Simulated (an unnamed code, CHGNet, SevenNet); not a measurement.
## L1₀ (CuAu-type) FePd: properties by level of theory

```
level (code)              equilibrium lattice constant a (Å)  c axis length (Å)
------------------------  ----------------------------------  -----------------
CHGNet 0.3.0 (CHGNet)                                    ___                ___
CHGNet-r²SCAN (CHGNet)                                 2.714              3.728
SevenNet-0 (SevenNet)                                  2.690                ___
SevenNet-l3i5 (SevenNet)                               2.714                ___
HSE06 (unnamed code)                                         2.751                ___
```

Some entries are withheld; supply them.


- CHGNet 0.3.0 (CHGNet), equilibrium lattice constant a (Å): 2.782
- CHGNet 0.3.0 (CHGNet), c axis length (Å): 3.582
- SevenNet-0 (SevenNet), c axis length (Å): 3.811
- SevenNet-l3i5 (SevenNet), c axis length (Å): 3.775
- HSE06 (unnamed code), c axis length (Å): 3.739

The unnamed code's density-functional and Hartree–Fock values are scalar-relativistic unless marked +SOC, with PAW data made under PBE.

Spin-polarised runs: HSE06 (parallel moments).
